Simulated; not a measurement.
# SrO2 (I4/mmm, No. 139; structure not from a measured cell)

The numbers are results of r²SCAN+rVV10 (PAW), not measurements.

Numerical settings: plane-wave cutoff 560 eV, 14×14×14 k mesh, Fermi–Dirac smearing 0.01 eV, scalar-relativistic PAW data made under PBE.

Cell (relaxed at this level):

```
CELL_PARAMETERS angstrom
     -1.76209     1.76209     3.31171
      1.76209    -1.76209     3.31171
      1.76209     1.76209    -3.31171
ATOMIC_POSITIONS crystal
  Sr 0.00000 0.00000 0.00000
  O  0.38785 0.38785 0.00000
  O  0.61215 0.61215 0.00000
```

```json
{
  "band_gap": "3.41 eV (on the SCF k mesh)",
  "direct gap at Γ": "5.72 eV"
}
```

Note: the relaxation could not lower the start's symmetry, so the cell can be a saddle point above a distorted one.

Spin–orbit coupling is not included.

The computed numbers hold no vibrational or temperature effects.
